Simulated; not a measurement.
Data:

End structure of the (101) (indexed on the two-atom tetragonal cell) surface of TiAl in its 1x1 cell (cut with top plane Al + Ti, bottom plane Al + Ti), outermost plane spacing 2.32 Å in the ideal cut:

```
CELL_PARAMETERS angstrom
      2.82550     0.00000     0.00000
      0.00000     4.95231     0.00000
      0.00000     0.00000    23.00000
ATOMIC_POSITIONS crystal
  Al 0.00000 0.66097 0.34588
  Ti 0.50000 0.16294 0.35193
  Al 0.00000 0.34761 0.44907
  Ti 0.50000 0.84774 0.45023
  Al 0.00000 0.02481 0.55093
  Ti 0.50000 0.52467 0.54977
  Al 0.00000 0.71145 0.65412
  Ti 0.50000 0.20948 0.64807
```

Slab: 8 atoms, Al4Ti4, 7.0 Å thick at the start (thin: gaps and levels are the slab's own); k 13x8x1, smearing 0.1 eV, dipole-corrected; all atoms relaxed; symmetry of the start imposed; no spin, no spin-orbit, no U.

**Question.** What is the computed surface energy (mean of both faces) (PBE)?

**Answer.** 1.71 J/m²

**Question.** Give the work function of the top face at the level PBE.

**Answer.** 4.30 eV
